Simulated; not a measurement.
Starting geometry of a relaxation of a model of amorphous Si₃₂N₄₀, as a machine-learned potential (CHGNet) left it. It is a model cell: composition and starting density were chosen by hand, and all elements were melted together. Formal charges leave 8 electrons over.

```yaml
crystal:
  lattice:
    - [9.44435, 0.00000, 0.00000]
    - [0.00000, 9.44435, 0.00000]
    - [0.00000, 0.00000, 9.44435]
  atoms:
    - { symbol: Si, position: [0.64115, 0.05940, 0.04692] }
    - { symbol: Si, position: [0.61045, 0.31991, 0.31493] }
    - { symbol: Si, position: [0.77674, 0.72582, 0.97820] }
    - { symbol: Si, position: [0.73127, 0.48295, 0.73137] }
    - { symbol: Si, position: [0.47187, 0.14633, 0.70377] }
    - { symbol: Si, position: [0.78239, 0.00261, 0.64064] }
    - { symbol: Si, position: [0.28357, 0.73557, 0.65933] }
    - { symbol: Si, position: [0.33400, 0.43948, 0.81017] }
    - { symbol: Si, position: [0.84819, 0.46958, 0.15241] }
    - { symbol: Si, position: [0.91879, 0.49796, 0.40253] }
    - { symbol: Si, position: [0.05230, 0.69800, 0.13039] }
    - { symbol: Si, position: [0.19350, 0.16026, 0.83173] }
    - { symbol: Si, position: [0.30004, 0.78137, 0.33008] }
    - { symbol: Si, position: [0.51318, 0.89120, 0.12740] }
    - { symbol: Si, position: [0.13736, 0.40979, 0.04681] }
    - { symbol: Si, position: [0.74603, 0.23453, 0.82152] }
    - { symbol: Si, position: [0.82255, 0.08681, 0.35519] }
    - { symbol: Si, position: [0.05416, 0.96816, 0.28863] }
    - { symbol: Si, position: [0.60427, 0.72915, 0.66755] }
    - { symbol: Si, position: [0.58175, 0.45918, 0.01078] }
    - { symbol: Si, position: [0.78658, 0.77578, 0.40798] }
    - { symbol: Si, position: [0.35561, 0.89248, 0.85813] }
    - { symbol: Si, position: [0.44921, 0.45578, 0.57809] }
    - { symbol: Si, position: [0.91653, 0.71654, 0.68336] }
    - { symbol: Si, position: [0.23752, 0.03069, 0.53507] }
    - { symbol: Si, position: [0.10815, 0.24883, 0.32069] }
    - { symbol: Si, position: [0.33592, 0.64621, 0.05644] }
    - { symbol: Si, position: [0.95153, 0.17245, 0.04187] }
    - { symbol: Si, position: [0.03213, 0.89763, 0.86901] }
    - { symbol: Si, position: [0.98230, 0.24447, 0.59657] }
    - { symbol: Si, position: [0.53725, 0.99838, 0.42669] }
    - { symbol: Si, position: [0.37393, 0.43617, 0.25867] }
    - { symbol: N, position: [0.19013, 0.82793, 0.79739] }
    - { symbol: N, position: [0.65604, 0.38372, 0.86478] }
    - { symbol: N, position: [0.65371, 0.10957, 0.72151] }
    - { symbol: N, position: [0.87108, 0.11650, 0.52794] }
    - { symbol: N, position: [0.36079, 0.07543, 0.83617] }
    - { symbol: N, position: [0.37884, 0.82218, 0.02447] }
    - { symbol: N, position: [0.44984, 0.79759, 0.72832] }
    - { symbol: N, position: [0.45671, 0.88770, 0.30552] }
    - { symbol: N, position: [0.46035, 0.38437, 0.41201] }
    - { symbol: N, position: [0.96075, 0.35841, 0.05219] }
    - { symbol: N, position: [0.77463, 0.40571, 0.31405] }
    - { symbol: N, position: [0.07266, 0.06803, 0.94052] }
    - { symbol: N, position: [0.21436, 0.35009, 0.20994] }
    - { symbol: N, position: [0.13784, 0.14650, 0.65465] }
    - { symbol: N, position: [0.52141, 0.36837, 0.15870] }
    - { symbol: N, position: [0.75488, 0.67154, 0.78714] }
    - { symbol: N, position: [0.41826, 0.06705, 0.54576] }
    - { symbol: N, position: [0.79534, 0.13522, 0.96526] }
    - { symbol: N, position: [0.88435, 0.91089, 0.33834] }
    - { symbol: N, position: [0.16301, 0.59033, 0.03135] }
    - { symbol: N, position: [0.14648, 0.82578, 0.22696] }
    - { symbol: N, position: [0.86427, 0.34072, 0.71240] }
    - { symbol: N, position: [0.42613, 0.32221, 0.70057] }
    - { symbol: N, position: [0.03126, 0.35515, 0.45306] }
    - { symbol: N, position: [0.42859, 0.53516, 0.94225] }
    - { symbol: N, position: [0.72566, 0.56913, 0.06059] }
    - { symbol: N, position: [0.90746, 0.89877, 0.72837] }
    - { symbol: N, position: [0.30222, 0.55086, 0.65825] }
    - { symbol: N, position: [0.64350, 0.13346, 0.35017] }
    - { symbol: N, position: [0.95249, 0.78440, 0.99730] }
    - { symbol: N, position: [0.17016, 0.08363, 0.37598] }
    - { symbol: N, position: [0.20727, 0.33497, 0.89333] }
    - { symbol: N, position: [0.60280, 0.55233, 0.61029] }
    - { symbol: N, position: [0.24240, 0.82946, 0.50468] }
    - { symbol: N, position: [0.96230, 0.58240, 0.24170] }
    - { symbol: N, position: [0.35546, 0.62050, 0.24460] }
    - { symbol: N, position: [0.67112, 0.87278, 0.54074] }
    - { symbol: N, position: [0.67572, 0.85844, 0.04439] }
    - { symbol: N, position: [0.96628, 0.13802, 0.22724] }
    - { symbol: N, position: [0.88027, 0.64722, 0.51259] }
```

Calculation: PBE, scalar-relativistic without spin-orbit coupling (plane waves to 420 eV, PAW). Sampling: the zone centre alone; Fermi-Dirac width 0.02 eV; no spin polarisation. The cell may change its volume and shape.

Neighbours within Si-Si 2.60 Å, Si-N 2.28 Å, N-N 1.70 Å count as bonded. Two cations that share two anions don't count as bonded, nor two that share one unless they lie closer than Si-Si 2.38 Å.

What does the relaxation do?

The energy falls by 72 meV/atom in 17 steps, and the largest force component goes from 2.38 to 0.015 eV/Å. The calculation finished and met its thresholds. The volume changes by -1.6 %, to 828.9 Å³ (the energy change holds a step of up to some meV/atom where a fresh plane-wave basis is taken at the new cell). Stress components of up to 0.0 GPa stay. Mean coordination at one set of cut-offs (metal atoms count anions alone where O, N, F or Cl are present): Si 3.91 to 3.97, N 3.08 to 3.08. A later run seeded with moments lost them.

Which 6 atoms move most, and how (Å, apart from the cell's own change and a common shift)?


```tsv
atom	dx	dy	dz
Si1	0.58	-0.15	0.49
Si21	-0.18	-0.16	-0.28
Si24	0.24	-0.19	-0.12
Si17	-0.13	-0.02	-0.30
N61	-0.11	0.03	0.28
Si14	-0.09	0.27	-0.01
```
